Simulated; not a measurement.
**LiCl: energy against volume**

LiCl (rock salt, Fm-3m, 16.235 Å³/atom at rest, cube axes along x, y and z) under an equal strain ε along all three axes. PBEsol in a plane-wave DFT program (PAW, default set), 420 eV, 11×11×11 Γ-centred mesh, Fermi-Dirac smearing 0.05 eV; ions are relaxed within the symmetry of each cell.

Here V stands for volume and E for E less E0.

```csv
volume (Å³/atom),E less E0 (meV/atom),pressure (GPa)
15.280,6.86,2.43
15.515,3.80,1.76
15.752,1.66,1.13
15.992,0.41,0.55
16.235,0.00,0.00
16.479,0.39,-0.51
16.727,1.54,-0.98
16.976,3.42,-1.42
17.228,5.98,-1.83
17.740,?,?
```

Fit E of the 9 rows that show it with the third-order Birch-Murnaghan form, a cubic in V^(-2/3). With u = V^(-2/3) - 0.156, the rows have u = 0.006399, 0.004755, 0.003139, 0.001543, -0.000033, -0.001577, -0.003107, -0.004606, -0.006086. Least squares gives E = -0.001 + 12.2·u + 164568·u² + 175148·u³. Residuals (row less fit): -0.002, 0.003, -0.004, 0.000, 0.001, 0.002, -0.004, 0.003, -0.001; standard error 0.004 (degrees of freedom: 5). Its minimum lies at u = -0.000037, so V0 = (0.155963)^(-3/2) = 16.24. There d²E/du² = 329100 and d³E/du³ = 1051000, so B0 = (4/9) × 16.24^(-7/3) × 329100 × 0.160218 = 35.1 GPa (the last factor turns the table's units into GPa).

**Question.** Predict the withheld E at V = 17.740 from the fit, and compare with the calculation.

**Answer.** u = -0.008984, so E = -0.001 + 12.2 × (-0.008984) + 164568 × (-0.008984)² + 175148 × (-0.008984)³ = 13.045 meV/atom. The calculation gives 13.03 meV/atom, 0.015 meV/atom below the prediction (0.1 % of the range of E in the table). The row lies outside the fitted rows, so this is an extrapolation. The fitted rows scatter only by rounding.

Other structures, which can take over under pressure, weren't tried. Rows are the converged runs of the series near zero and its far end; series whose fitted rows scatter by over a few per cent of the range, as at a crossing or softening among them, aren't shown in this form.
